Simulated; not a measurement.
**ZnS, response to strain**

The parent structure is ZnS in the zinc blende structure (space group F-43m, No. 216; a = 5.2968 Å). Axes: x, y, z lie along the cube axes.

Strains are applied to the cell and any free atomic positions relax.

Method: LDA, PAW, 420 eV (scalar-relativistic without spin-orbit coupling).

Candidates:
(a) uniaxial strain ε_zz = −1.50 %
(b) uniaxial strain ε_zz = +2.50 %
(c) uniaxial strain ε_zz = −1.00 %

Notes on the quantities. energy relative to the base: free energy F.

Problem. Order them by energy relative to the base, lowest first.

Solution. (c) uniaxial strain ε_zz = −1.00 % (+0.7 meV/atom), (a) uniaxial strain ε_zz = −1.50 % (+1.5 meV/atom), (b) uniaxial strain ε_zz = +2.50 % (+4.2 meV/atom)

Stability against distortions was not tested.
